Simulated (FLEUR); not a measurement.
**FLEUR run on N₂ (P4_2/mnm, 4 atoms in the cell): self-consistent single point**

Computed with PBEsol, all-electron FLAPW (FLEUR), scalar-relativistic valence run with FLEUR.

The input file:

Input of the input generator:

```
N2
&input film=f /
7.8373802094 0.0000000000 0.0000000000
0.0000000000 7.8373802094 0.0000000000
0.0000000000 0.0000000000 10.2588922730
1.0
1.0 1.0 1.0

4
7 0.9042800000 0.9042800000 0.0000000000
7 0.0957200000 0.0957200000 0.0000000000
7 0.5957200000 0.4042800000 0.5000000000
7 0.4042800000 0.5957200000 0.5000000000

&comp jspins=1 /
&exco xctyp='PBEs' /
&kpt div1=6 div2=6 div3=4 gamma=t /
&end /
```

```xml
<?xml version="1.0" encoding="UTF-8" standalone="no"?>
<fleurInput fleurInputVersion="0.39">
   <comment>
      N2                                                                                                  
   </comment>
   <calculationSetup>
      <cutoffs Kmax="4.8" Gmax="19.2" GmaxXC="19.2" numbands="0"/>
      <scfLoop itmax="60" minDistance="0.00001" maxIterBroyd="15" imix="Anderson" alpha="0.05" precondParam="0.0" spinf="2.0"/>
      <coreElectrons ctail="T" frcor="F" kcrel="0" coretail_lmax="0"/>
      <xcFunctional name="PBEs" relativisticCorrections="F"/>
      <magnetism jspins="1"/>
      <soc l_soc="F" theta="0.0" phi="0.0" spav="F"/>
      <expertModes spex="0" secvar="F"/>
      <geometryOptimization l_f="T" forcealpha="1.0" forcemix="BFGS" epsdisp="0.00001" epsforce="0.00001"/>
      <ldaU l_linMix="F" mixParam="0.05" spinf="1.0"/>
   </calculationSetup>
   <cell>
      <bzIntegration valenceElectrons="20.0" mode="hist" fermiSmearingEnergy="0.0001">
         <kPointListSelection listName="default-1"/>
         <!-- k-points included here -->
         <xi:include xmlns:xi="http://www.w3.org/2001/XInclude" href="kpts.xml"> </xi:include>
      </bzIntegration>
      <!-- symmetry operations included here -->
      <xi:include xmlns:xi="http://www.w3.org/2001/XInclude" href="sym.xml"> </xi:include>
      <bulkLattice scale="1.0">
         <bravaisMatrix>
            <row-1>    7.8373802094000000     0.0000000000000000     0.0000000000000000</row-1>
            <row-2>    0.0000000000000000     7.8373802094000000     0.0000000000000000</row-2>
            <row-3>    0.0000000000000000     0.0000000000000000    10.2588922730000007</row-3>
         </bravaisMatrix>
      </bulkLattice>
   </cell>
   <atomSpecies>
      <species name="Nitrogen (N)" element="N" atomicNumber="7">
         <mtSphere radius="0.96" gridPoints="341" logIncrement="0.03"/>
         <atomicCutoffs lmax="6" lnonsphr="4"/>
         <electronConfig flipSpins="F">
            <coreConfig>(1s1/2)</coreConfig>
            <valenceConfig>(2s1/2) (2p1/2) (2p3/2)</valenceConfig>
            <stateOccupation state="(2p1/2)" spinUp="0.5" spinDown="0.5"/>
            <stateOccupation state="(2p3/2)" spinUp="1.0" spinDown="1.0"/>
         </electronConfig>
         <energyParameters s="2" p="2" d="3" f="4"/>
      </species>
   </atomSpecies>
   <atomGroups>
      <atomGroup species="Nitrogen (N)">
         <relPos label="                   1">-.0957200000 -.0957200000 .0000000000</relPos>
         <relPos label="                   2">.0957200000 .0957200000 .0000000000</relPos>
         <relPos label="                   3">-.4042800000 .4042800000 1.000/2.000</relPos>
         <relPos label="                   4">.4042800000 -.4042800000 1.000/2.000</relPos>
         <force calculate="T" relaxXYZ="TTT"/>
      </atomGroup>
   </atomGroups>
   <output dos="F" band="F" slice="F">
      <checks vchk="F" cdinf="F"/>
      <bandDOS minEnergy="-.5*Htr" maxEnergy="0.5*Htr" sigma="0.015" storeEVData="T"/>
      <vacuumDOS vacdos="F" integ="F" star="F" nstars="0" locx1="0.0" locy1="0.0" locx2="0.0" locy2="0.0" nstm="0" tworkf="0.0"/>
      <unfoldingBand unfoldBand="F" supercellX="1" supercellY="1" supercellZ="1"/>
      <plotting iplot="0" polar="F">
         <plot TwoD="T" vec1="  1.0  0.0  0.0" vec2="  0.0  1.0  0.0" vec3="  0.0  0.0  1.0" zero="  0.0  0.0  0.0" file="plot"/>
      </plotting>
      <chargeDensitySlicing numkpt="0" minEigenval="0.0" maxEigenval="0.0" nnne="0" pallst="F"/>
      <specialOutput eonly="F"/>
      <magneticCircularDichroism mcd="F" energyLo="-10.0" energyUp="0.0"/>
   </output>
  <!-- We include the file relax.xml here to enable relaxations (see documentation) -->
  <xi:include xmlns:xi="http://www.w3.org/2001/XInclude" href="relax.xml"> <xi:fallback/> </xi:include>
</fleurInput>
```

Output, abridged:

```
      Welcome to FLEUR        (www.flapw.de)
      MaX-Release 8.1          (www.max-centre.eu)

 ========== k-point set info ==========
 Selected k-point list: default-1
 k-point list type: mesh
 6 x 6 x 4
 Number of k points: 30

 ------------Calculation Setup---------------------------
           1           2           3           5           6          10          15          30
 Number of basis functions:         1216
 Iteration:     1   Distance:      15.85863112 me/bohr^3
 Iteration:     2   Distance:      14.93891647 me/bohr^3
 Iteration:     3   Distance:       3.02912966 me/bohr^3
 Iteration:     4   Distance:       1.22130261 me/bohr^3
 Iteration:     5   Distance:       0.46159074 me/bohr^3
 Iteration:     6   Distance:       0.05978541 me/bohr^3
 Iteration:     7   Distance:       0.08937185 me/bohr^3
 Iteration:     8   Distance:       0.00394909 me/bohr^3
 Iteration:     9   Distance:       0.00496091 me/bohr^3
 Iteration:    10   Distance:       0.00022772 me/bohr^3
 Iteration:    11   Distance:       0.00004894 me/bohr^3
 Iteration:    12   Distance:       0.00000322 me/bohr^3
 Reset of history

 Run finished successfully
 Stop message:
   Structural relaxation: new displacements generated

[file out, last iteration]
             iter=     13
          p o t e n t i a l   g e n e r a t o r
[...]
          integral of pseudo charge density inside the slab=        0.000000   0.000000
     coulomb potential in the interstitial region:
          density-coulomb potential integrals
          total density-coulomb potenti     -301.8855627348
          density-effective potential integrals for spin  1
          total density-effective poten   -3.3583677511E+02
          charge density-energy density integrals
          total charge density-energy d   -2.6157562582E+01
 Updated energy parameters for spin:           1
  Atom    1 2s branch from-13.95 to  5.90 htr. ; e_l = -1.6554
  Atom    1 2p branch from -9.99 to  3.96 htr. ; e_l = -1.4701
  Atom    1 3d branch from -9.99 to 12.83 htr. ; e_l = -1.2841
  Atom    1 4f branch from -9.99 to 22.03 htr. ; e_l = -1.1247
[...]
 fermi energy and band-weighting factors:
at   0.00000   0.00000   0.00000   k-weight:    0.006944
   16 eigenvalues :
   -0.886453   -0.884336   -0.354170   -0.354170   -0.277172   -0.256392   -0.256392   -0.253915
   -0.241125   -0.213910    0.042461    0.074297    0.087570    0.087570    0.187487    0.274639
   [... 2 blocks of this kind left out ...]

[...]
FERMIE:
          first approx. to ef    (T=0)  :  -0.205315 htr   (energy of the highest occ. eigenvalue)
          number of occ. states  (T=0)  :        300
          first approx. to seigv (T=0)  :  -7.962760 htr
          sum of weights of occ. states :  10.000000
          sum of semicore charge        :   0.000000 e
FERHIS:  Fermi-Energy by histogram:
          bandgap                     :   0.247776 htr
          charge neutrality (T=0)     :   0.000000    (zero if the highest occ. eigenvalue is "entirely" occupied)
          no eigenvalues within 8 tkb of ef reverts to the t=0 k method.
          number of occ. states       :       300
          sum of the valence weights  :   10.000000
          entropy         :   0.000000 *kb htr/K =   0.00000 htr/K
          sum of val. single particle energies:        -7.9627599757 htr
 Direct bandgap for spin            1 :   0.25637126436111624       Htr
 at k-point            1  with k-vector    0.0000000000000000        0.0000000000000000        0.0000000000000000
          valence density: spin= 1
[...]
     l-like charge
     atom     s        p        d        f        total
 -->  1    0.56925  0.98554  0.00891  0.00104    1.56495
          total charge for spin  1=   20.000000
          interst. charge =      13.740206
          mt charge=              1.564948
          total charge  =   20.000000
          z=  7.     r(1)=  0.356835E-04     dx= 0.030000     m.t.index= 341
               n    l     j    energy       weight
               1.   0.   0.5  -13.9721      2.0000
          atom type    1  (spin 1)
          kinetic energy=  0.439463393371E+02     sum of the eigenvalues= -0.279442689269E+02
          0.00108326  electrons lost from core.
          total charge for spin  1=   28.000000
          interst. charge =      13.744531
          mt charge=              3.563867
          total charge  =   28.000000
          zc=    28.000000     qfix=    1.000000
     t o t a l  e n e r g y
          sum of eigenvalues =              -119.7398356833
          density-coulomb potential int     -301.8855627348
          density-effective potential i     -335.8367751086
          charge density-ex.-corr.energ      -26.1575625821
          el.-nucl. inter. diff. m.t.        224.1958718417
          Madelung term for atom type:       -32.7543402186
 ---->    total energy=                     -217.9536165846 htr
 ---->    (input%tkb*entropy) TS=              0.0000000000 htr
 ---->    free energy=                      -217.9536165846 htr
      extrapolation for T->0
 ---->    total electron energy=            -217.9536165846 htr
 ***** TOTAL FORCES ON ATOMS *****
 TOTAL FORCE FOR ATOM TYPE=  1  X= -0.750   Y= -0.750   Z=  0.000
                       FX_TOT= 0.031990 FY_TOT= 0.031990 FZ_TOT= 0.000000
```

The run converged in 12 iterations. FLEUR gives forces in its relaxation mode, with a further iteration, so its stop message speaks of a relaxation.

The starting cell comes from a database of computed structures (which also holds hypothetical and non-ambient phases and stackings), without a prior relaxation at this level. Its lattice was rescaled by a random factor within 2.5 % of one. Values depend on the basis (sphere radii, cutoffs, local orbitals), which need not be converged. Forces in this geometry exceed 1 eV/Å.

Cost on one core of a shared machine: roughly 4 min.
